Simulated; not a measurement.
Take CrCuO2 (space group R-3m, No. 166; a = 3.013 Å, c = 17.112 Å (hexagonal axes); ferromagnetic) as the base.

(Cell as relaxed with PBE.)

Levels (PAW): PBE (420 eV, spin-orbit coupling left out); PBEsol (420 eV, no SOC).

Each level relaxes its own structure.

```json
[
 {"base": "volume per atom", "PBE": "11.21 Å³", "PBEsol": "10.73 Å³"},
 {"base": "lattice parameter a", "PBE": "3.013 Å", "PBEsol": "2.964 Å"},
 {"base": "band gap", "PBE": "1.08 eV", "PBEsol": "0.92 eV"},
 {"base": "largest site moment", "PBE": "2.42 μB", "PBEsol": "2.38 μB"}
]
```

The change: cell and atoms relaxed at a pressure of 4.5 GPa.

```csv
quantity,PBE,PBEsol
shift of the gap caused by the change,+0.02 eV,[?]
band gap,1.09 eV,[?]
smallest direct gap,1.29 eV,[?]
```

### Question
Given the PBE results, estimate those of PBEsol.

### Answer

- shift of the gap caused by the change, PBEsol: -0.13 eV
- band gap, PBEsol: 0.79 eV
- smallest direct gap, PBEsol: 1.11 eV

PBE's shift of the gap caused by the change lies 0.144 eV above PBEsol's; PBE's band gap lies 0.30 eV above PBEsol's; PBE's smallest direct gap lies 0.18 eV above PBEsol's. Neither level is exact; PBEsol is the comparison here, not a measurement.

Load acts through the strain it causes; cell and atoms are relaxed under it. Whether these cells are dynamically stable was not tested. No Hubbard U is applied and the magnetic state is the run's own (CrCuO2 ferromagnetic); other magnetic orders, which need larger cells, were not tried and can change the gap. Before the change, PBE's gap joins two spin-up edges, while PBEsol's runs from a spin-up to a spin-down edge (a spin-flip gap).
